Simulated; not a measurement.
The reference is SnO (space group P4/nmm, No. 129; layered, stacked along the Cartesian z axis).

```
SnO
1.0
    3.83709     0.00000     0.00000
    0.00000     3.83709     0.00000
    0.00000     0.00000     4.75881
Sn O
2 2
Direct
  0.50000   0.00000   0.75657
  0.00000   0.50000   0.24343
  0.50000   0.50000   0.00000
  0.00000   0.00000   0.00000
```

Cartesian axes are those of the cell as printed.

All numbers come from PBE-D3(BJ), PAW, 420 eV (no SOC).

Strains are applied to the cell and any free atomic positions relax.

One change was made to it. Results:

```csv
quantity,base,after
energy relative to the base (free energy F),0 meV/atom,+3.0 meV/atom
"pressure (mean of the normal stresses, compression positive)",0.0 GPa,1.6 GPa
```

Q: Which of these changes matches the shifts?
(A) uniaxial strain ε_xx = −1.20 %
(B) uniaxial strain ε_xx = −1.80 %
(C) uniaxial strain ε_xx = −0.60 %
(D) uniaxial strain ε_xx = −2.40 %

A: D, uniaxial strain ε_xx = −2.40 %. For comparison, the energy relative to the base in the other runs: uniaxial strain ε_xx = −0.60 % gives +0.2 meV/atom; uniaxial strain ε_xx = −1.80 % gives +1.7 meV/atom; uniaxial strain ε_xx = −1.20 % gives +0.7 meV/atom.

No phonon test of stability was made. All final runs are without spin polarisation.
